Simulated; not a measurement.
# What tensor shear ε_xz = +1.14 % does to Ru

The parent structure is Ru in the hcp (Mg type) structure (space group P6_3/mmc, No. 194; a = 2.722 Å, c = 4.294 Å; relaxed with 0.1 eV smearing). Axes: x lies along a and z along c of the hexagonal cell.

Now apply this change: a pure shear with ε_xz = ε_zx = 0.0114; the atoms relax in the strained cell.

Computed with DFT with PBE, PAW potentials and a 420 eV plane-wave cutoff, no SOC. Γ-centred 24×24×14 mesh, Fermi–Dirac width 0.1 eV.

The space group goes from P6_3/mmc (No. 194) to C2/c (No. 15) and the shortest interatomic distance drops by 0.025 Å to 2.636 Å. The energy increases by 4.1 meV/atom and the pressure (mean of the normal stresses, compression positive) goes from zero to 0.2 GPa. The band gap stays zero and the stress (xx, yy, zz, yz, xz, xy; compression positive) amounts to (0.1, 0.1, 0.3, 0.0, -4.2, 0.0) GPa.

No phonon test of stability was made. All final runs are without spin polarisation.
